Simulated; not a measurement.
Start of a relaxation of (GaSb)1/(InP)17 zinc blende (111) superlattice on InP:

```xyz
36
Lattice="4.2144 0.0000 0.0000 -2.1072 3.6497 0.0000 0.0000 0.0000 62.1933" Properties=species:S:1:pos:R:3 pbc="T T T"
Ga     0.0000     0.0000     0.0000
Sb     0.0000     0.0000     2.7721
In     0.0000     2.4332     3.6643
P      0.0000     2.4332     6.2451
In     2.1072     1.2166     7.1053
P      2.1072     1.2166     9.6861
In     0.0000     0.0000    10.5463
P      0.0000     0.0000    13.1271
In     0.0000     2.4332    13.9873
P      0.0000     2.4332    16.5681
In     2.1072     1.2166    17.4283
P      2.1072     1.2166    20.0091
In     0.0000     0.0000    20.8693
P      0.0000     0.0000    23.4501
In     0.0000     2.4332    24.3103
P      0.0000     2.4332    26.8911
In     2.1072     1.2166    27.7513
P      2.1072     1.2166    30.3321
In     0.0000     0.0000    31.1924
P      0.0000     0.0000    33.7731
In     0.0000     2.4332    34.6334
P      0.0000     2.4332    37.2141
In     2.1072     1.2166    38.0744
P      2.1072     1.2166    40.6551
In     0.0000     0.0000    41.5154
P      0.0000     0.0000    44.0961
In     0.0000     2.4332    44.9564
P      0.0000     2.4332    47.5371
In     2.1072     1.2166    48.3974
P      2.1072     1.2166    50.9782
In     0.0000     0.0000    51.8384
P      0.0000     0.0000    54.4192
In     0.0000     2.4332    55.2794
P      0.0000     2.4332    57.8602
In     2.1072     1.2166    58.7204
P      2.1072     1.2166    61.3012
```

The numbers are results of PBE (plane waves to 420 eV, PAW), not measurements. Scalar-relativistic, without spin–orbit coupling. Its k-point mesh 9×9×1, Fermi–Dirac width 0.01 eV.

Held fixed: cell quantities a, b, angles; free forces relaxed under 0.02 eV/Å.

What does it relax into, and how much energy is released?

The energy falls by 0.483 eV, and the end has space group P3m1, which the start had and the run cannot lower.

```xyz
36
Lattice="4.2144 0.0000 0.0000 -2.1072 3.6497 0.0000 0.0000 0.0000 62.2616" Properties=species:S:1:pos:R:3 pbc="T T T"
Ga     0.0000     0.0000    -0.2154
Sb     0.0000     0.0000     2.4682
In     0.0000     2.4332     3.7355
P      0.0000     2.4332     6.2904
In     2.1072     1.2166     7.1568
P      2.1072     1.2166     9.7337
In     0.0000     0.0000    10.5994
P      0.0000     0.0000    13.1756
In     0.0000     2.4332    14.0390
P      0.0000     2.4332    16.6159
In     2.1072     1.2166    17.4789
P      2.1072     1.2166    20.0565
In     0.0000     0.0000    20.9191
P      0.0000     0.0000    23.4974
In     0.0000     2.4332    24.3596
P      0.0000     2.4332    26.9387
In     2.1072     1.2166    27.8004
P      2.1072     1.2166    30.3802
In     0.0000     0.0000    31.2415
P      0.0000     0.0000    33.8219
In     0.0000     2.4332    34.6827
P      0.0000     2.4332    37.2637
In     2.1072     1.2166    38.1241
P      2.1072     1.2166    40.7056
In     0.0000     0.0000    41.5654
P      0.0000     0.0000    44.1473
In     0.0000     2.4332    45.0066
P      0.0000     2.4332    47.5890
In     2.1072     1.2166    48.4478
P      2.1072     1.2166    51.0306
In     0.0000     0.0000    51.8888
P      0.0000     0.0000    54.4720
In     0.0000     2.4332    55.3291
P      0.0000     2.4332    57.9127
In     2.1072     1.2166    58.7726
P      2.1072     1.2166    61.3695
```
